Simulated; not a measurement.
# Effect of isotropic strain −0.80 % on SnO

The parent structure is SnO in the litharge type structure (space group P4/nmm, No. 129; a = 3.793 Å, c = 4.764 Å; layered, stacked along the Cartesian z axis).

One thing is altered: the cell is scaled by 0.9920 in all directions; the atoms relax in the strained cell.

Calculations: r2SCAN+rVV10, PAW, 500 eV (no spin-orbit coupling). Γ-centred 9×9×7 mesh, Fermi–Dirac width 0.05 eV.

- Volume per atom: 16.73 Å³ (base 17.14 Å³)
- Space group: P4/nmm (No. 129) (base P4/nmm (No. 129))
- Shortest interatomic distance: 2.207 Å (base 2.216 Å)
- Energy relative to the base (free energy F): +1.7 meV/atom
- Band gap: zero, with the bands overlapping by 0.23 eV (base 0.009 eV, barely open)
- Largest internal atomic displacement: 0.017 Å

Final structure:

```
SnO
1.0
    3.76304     0.00000     0.00000
    0.00000     3.76304     0.00000
    0.00000     0.00000     4.72620
Sn O
2 2
Direct
  0.50000   0.00000   0.24427
  0.00000   0.50000   0.75573
  0.00000   0.00000   0.00000
  0.50000   0.50000   0.00000
```

The mesh was chosen for an insulator and is coarse for the gapless case. No phonon test of stability was made. The final runs are not spin-polarised. Real SnO is a semiconductor at ambient pressure; this level of theory underestimates its gap.
